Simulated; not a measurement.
Given:

End structure of a constructed model of the (111) surface of silicon, (√3x√3)R30° Si adatom at H3 (bottom of the slab: 3 H on 3 bottom sites):

```yaml
crystal:
  lattice:
    - [5.80181, 3.34968, 0.00000]
    - [-5.80181, 3.34968, 0.00000]
    - [0.00000, 0.00000, 29.00000]
  atoms:
    - { symbol: Si, position: [0.00000, 0.00000, 0.33313] }
    - { symbol: Si, position: [0.33333, 0.66667, 0.33313] }
    - { symbol: Si, position: [0.66667, 0.33333, 0.33313] }
    - { symbol: Si, position: [0.00000, 0.66667, 0.36036] }
    - { symbol: Si, position: [0.33333, 0.33333, 0.36036] }
    - { symbol: Si, position: [0.66667, 0.00000, 0.36036] }
    - { symbol: Si, position: [0.00000, 0.66619, 0.44182] }
    - { symbol: Si, position: [0.33286, 0.33333, 0.44182] }
    - { symbol: Si, position: [0.66714, 0.00048, 0.44182] }
    - { symbol: Si, position: [0.00000, 0.33333, 0.46955] }
    - { symbol: Si, position: [0.33333, 0.00000, 0.46874] }
    - { symbol: Si, position: [0.66667, 0.66667, 0.46874] }
    - { symbol: Si, position: [0.00000, 0.33333, 0.55169] }
    - { symbol: Si, position: [0.33333, 0.00000, 0.55032] }
    - { symbol: Si, position: [0.66667, 0.66667, 0.55032] }
    - { symbol: Si, position: [0.00000, 0.99732, 0.57766] }
    - { symbol: Si, position: [0.33601, 0.66934, 0.57766] }
    - { symbol: Si, position: [0.66399, 0.33333, 0.57766] }
    - { symbol: Si, position: [0.00000, 0.00459, 0.65938] }
    - { symbol: Si, position: [0.32874, 0.66208, 0.65938] }
    - { symbol: Si, position: [0.67126, 0.33333, 0.65938] }
    - { symbol: Si, position: [0.00000, 0.66257, 0.68825] }
    - { symbol: Si, position: [0.32924, 0.33333, 0.68825] }
    - { symbol: Si, position: [0.67076, 0.00409, 0.68825] }
    - { symbol: H, position: [0.00000, 0.99947, 0.28127] }
    - { symbol: H, position: [0.33386, 0.66720, 0.28127] }
    - { symbol: H, position: [0.66614, 0.33333, 0.28127] }
    - { symbol: Si, position: [0.00000, 0.33333, 0.72193] }
```

Model: 28-atom slab, 12.6 Å thick at the start with caps and adatoms (thin: gaps and levels are the slab's own), 5x5x1 mesh, Fermi-Dirac 0.025 eV, dipole correction, 6 atoms held, the rest relaxed; start symmetry kept, larger cells not searched; spin-polarised, no spin-orbit, no U. The slab shows no gap on its mesh. The starting moment vanished. In PBE it lies 0.21 eV a 1x1 cell over the lowest computed structure of the same composition ((√3x√3)R30° Si adatom at T4).

Problem. Predict the work function of the top face from PBE.

Solution. 4.16 eV
